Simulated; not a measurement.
The reference is CuI in the wurtzite structure (space group P6_3mc, No. 186; a = 4.187 Å, c = 6.898 Å).

It is then changed as follows: a hydrostatic pressure of 0.3 GPa.

Levels (PAW): PBEsol (420 eV, no spin-orbit coupling); HSE06 (420 eV, no SOC).

The geometry is relaxed with PBEsol.

* **PBEsol band gap**: 1.24 eV

With HSE06 at the same geometry, the band gap grows by 1.58 eV to 2.82 eV.

Single points use the geometry relaxed with PBEsol. With I present, leaving out spin-orbit coupling can change the band edges. Load acts through the strain it causes; cell and atoms are relaxed under it. No phonon test of stability was made. The final runs are not spin-polarised. This is not the structure that CuI has at room temperature and ambient pressure.
